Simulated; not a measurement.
**Mo on a Ni site (surface) in a 3x3 cell of the 1x1 (111) surface of fcc Ni, ferromagnetic**

All values below come from PBE (plane waves to 420 eV, PAW).

Model: 36-atom slab, 6.0 Å thick at the start (thin: gaps and levels are the slab's own), 5x5x1 mesh, Fermi-Dirac 0.1 eV, dipole correction, 9 atoms held, the rest relaxed; start symmetry kept, larger cells not searched; spin-polarised, no spin-orbit, no U.

| Item | Value |
|---|---|
| formation energy against bcc Mo, fcc Ni, ferromagnetic | 0.36 eV |
| work function of the top face | 5.09 eV |
| change of the work function | 0.016 eV |
| change of the step from the bottom to the top vacuum level, against the clean slab | 0.018 eV |
| energy released by relaxation | 0.024 eV |
| magnetic moment of the cell | 19.92 μB |
| largest move of a host atom | 0.03 Å |
